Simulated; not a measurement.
MgTe under load (space group P6_3mc), PBEsol with spin-orbit coupling, rigid bands. Condition of this run: uniaxial stress zz = 1 GPa (compression positive) (the target of the relaxation). Band gap 2.08 eV, N_c = 1.73e18 cm⁻³ and N_v = 1.36e19 cm⁻³ at 300 K, conductivity masses along x (a = (4.60, 0.00, 0.00) Å; b = (-2.30, 3.98, 0.00) Å; c = (0.00, 0.00, 7.21) Å) of 0.177 mₑ (electrons) and 1.38 mₑ (holes). Take k_BT = 0.02585 eV.

Find the intrinsic carrier density and the intrinsic Fermi level.

n_i = √(N_c N_v) exp(−E_g/2k_BT) = 4.85e18 × exp(−40.23) = 1.6e1 cm⁻³. The level lies (k_BT/2) ln(N_v/N_c) = 27 meV from mid-gap (positive towards the conduction band). Each 0.1 eV added to the gap lowers n_i by a factor of 6.9.

What thermal injection velocity √(2k_BT/πm) limits a ballistic channel along the direction named?

1.28e7 cm/s for electrons and 4.58e6 cm/s for holes, a ratio of √(m_h/m_e) = 2.79, for dilute carriers.

What built-in voltage has an abrupt junction with N_A = 1e16 and N_D = 1e17 cm⁻³, all dopants ionised?

V_bi = E_g/e − (k_BT/e) ln(N_c N_v/(N_A N_D)) = 2.08 − 0.02585 × 10.07 = 1.82 V, for the computed gap.

Rigid bands with the computed gap; masses take one relaxation time for all states.
